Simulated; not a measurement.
ZnF2: band gap against strain

ZnF2 (rutile, P4_2/mnm, 11.603 Å³/atom at rest, c along z) under an equal strain ε along all three axes. PBEsol in a plane-wave DFT program (PAW, default set), 420 eV, 7×7×11 Γ-centred mesh, Fermi-Dirac smearing 0.05 eV; ions are relaxed within the symmetry of each cell. Gaps are the smallest over the k-mesh and a band path, without spin-orbit coupling; in all rows the valence edge lies at Γ and the conduction edge at Γ.

Here s stands for strain and Eg for gap.

| strain (%) | gap (eV) |
|---|---|
| -3.00 | ? |
| -1.80 | 3.503 |
| -1.20 | 3.484 |
| -0.60 | 3.467 |
| 0.00 | 3.453 |

Fit Eg of the 4 rows that show it with a straight line. Means: s -0.90000, Eg 3.4768. About the means, the sum of products is -0.050100 and the sum of squares of s is 1.8000; the slope is their ratio. Least squares gives Eg = 3.4517 - 0.02783·s. Residuals (row less fit): 0.0012, -0.0011, -0.0014, 0.0013; standard error 0.0018 (degrees of freedom: 2). Over these rows the gap moves by -2.8 ± 0.1 eV per unit strain, or -0.93 eV per unit of ln V.

Q: Predict the withheld Eg at s = -3.00 from the fit, and compare with the calculation.

A: Eg = 3.4517 - 0.02783 × (-3.0) = 3.5352 eV. The calculation gives 3.549 eV, 0.0138 eV above the prediction (14.4 % of the range of Eg in the table). The row lies outside the fitted rows, so this is an extrapolation. From the scatter of the fitted rows alone, a prediction at this place has a standard error of 0.0034 eV, so the miss is 4.1 times that.

One order more, fitted to all 6 runs of the series, follows each within 0.001, so the miss is the next term of a smooth law. Other structures, which can take over under pressure, weren't tried. Rows are the converged runs of the series near zero and its far end; series whose fitted rows scatter by over a few per cent of the range, as at a crossing or softening among them, aren't shown in this form. Most that stay on the fit to the last digits aren't either.
